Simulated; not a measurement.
## Te, alloy series

Base system: Te (space group P3_121, No. 152; a = 4.5211 Å, c = 5.9549 Å; made of chains).

The other end (x = 1) is Se (space group P3_121, No. 152; made of chains): 29.83 Å³/atom, gap 1.03 eV.

Se replaces a fraction x of Te; each row is one arrangement (x, atoms in the cell, starting space group or random), fully relaxed.

All numbers come from Kohn–Sham DFT with the PBE functional, run with PAW and 420 eV plane waves, no spin-orbit coupling, earlier PAW set.

Notes on the quantities. gap character: in this cell's own zone, which can be folded. band gap: between the band edges found at the sampled k-points. The P1 cells have coarse meshes (9 × 5 × 5 at x = 0.5, 8 × 6 × 4 at x = 0.667), which can miss the true edges, so their gaps are upper bounds and small differences between rows mean little.

```json
[
 {"case": "base", "volume per atom": "35.14 Å³", "gap character": "–", "band gap": "0.23 eV"},
 {"case": "x(Se) = 0.333, 6 atoms, P1", "volume per atom": "32.62 Å³", "gap character": "indirect, V → T", "band gap": "0.57 eV"},
 {"case": "x(Se) = 0.5, 6 atoms, C2", "volume per atom": "32.06 Å³", "gap character": "indirect, C₂–Y₂ (40 % along) → C₂", "band gap": "0.56 eV"},
 {"case": "x(Se) = 0.5, 6 atoms, P1", "volume per atom": "31.52 Å³", "gap character": "indirect, k = (1/3, -0.400, -0.200) in the run's primitive reciprocal basis → k = (1/3, -0.200, -0.200) in the run's primitive reciprocal basis", "band gap": "?"},
 {"case": "x(Se) = 0.5, 6 atoms, P3_221", "volume per atom": "31.32 Å³", "gap character": "?", "band gap": "0.49 eV"},
 {"case": "x(Se) = 0.667, 6 atoms, P1", "volume per atom": "30.93 Å³", "gap character": "indirect, k = (1/4, -1/2, 0) in the run's primitive reciprocal basis → k = (3/8, -1/2, 0) in the run's primitive reciprocal basis", "band gap": "0.62 eV"}
]
```

Q: Some entries are withheld; estimate them.

A: 
- x(Se) = 0.5, 6 atoms, P1, band gap: 0.58 eV
- x(Se) = 0.5, 6 atoms, P3_221, gap character: indirect, M–K (80 % along) → K

These are small ordered cells, not random alloys; other orderings at the same x differ. Spin-orbit coupling, missing from the scalar runs, can matter with Te. No phonon test of stability was made. No dispersion term is included, though the crystal is made of layers, chains or molecules, so its spacings can come out too wide. A zero or small gap of Te can be the functional's error rather than a property of the material. k-point labels follow each cell's own Brillouin zone.
